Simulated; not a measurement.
In a bare Re wire along [11-20], 7 atoms a period, spin-degenerate bands cross the Fermi level 10 times between Γ and the zone edge.

Computed with PBE (plane waves to 420 eV, PAW). Mesh 1×1×22. No spin polarisation, so a magnetic state wasn't tested. One-dimensional cell, images about 11 Å apart. An idealised model, cut from the bulk lattice. It keeps the symmetry and period of its start, so it need not be a minimum against all distortions. Values not marked SOC lack spin–orbit coupling.

Task: What are the conductance and the two-terminal resistance of a perfect, endless piece?

Result: Each crossing on the half of the zone with k > 0 has a partner at −k, so it gives one mode in each direction. Counting spin there are 20 modes, each carrying e²/h = 38.74 μS. G = 20 × 38.74 = 774.8 μS and R = 1/G = 1.29 kΩ, whatever the length. Scattering by phonons, roughness and contacts can only raise R.
